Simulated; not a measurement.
A computed series for TaP: element substitutions

Base system: TaP (space group I4_1md, No. 109; a cell from a computed database, its experimental status unchecked).

```
TaP
1.0
   -1.65499     1.65499     5.63625
    1.65499    -1.65499     5.63625
    1.65499     1.65499    -5.63625
Ta P
2 2
Direct
  0.99935   0.49935   0.50000
  0.24935   0.24935   0.00000
  0.41665   0.91665   0.50000
  0.66665   0.66665   0.00000
```

Each row replaces one element on all its sites; cell and atoms are relaxed.

All numbers come from PBEsol (PAW; 420 eV plane waves; without spin-orbit coupling).

```json
[
 {"variant": "base", "lattice parameter a": "3.310 Å", "c/a ratio": "3.406"},
 {"variant": "Ta → Ga", "lattice parameter a": "?", "c/a ratio": "?"},
 {"variant": "Ta → Nb", "lattice parameter a": "3.320 Å", "c/a ratio": "3.399"},
 {"variant": "P → Si", "lattice parameter a": "3.387 Å", "c/a ratio": "3.429"}
]
```

Task: Complete the table.

Result: 
- Ta → Ga, lattice parameter a: 3.459 Å
- Ta → Ga, c/a ratio: 3.198

No phonon test of stability was made. As relaxed here, GaP and TaSi are hypothetical phases, not in the database extracts checked. All final runs are without spin polarisation. TaSi has a high density of states at the Fermi level and may be magnetic at this level.
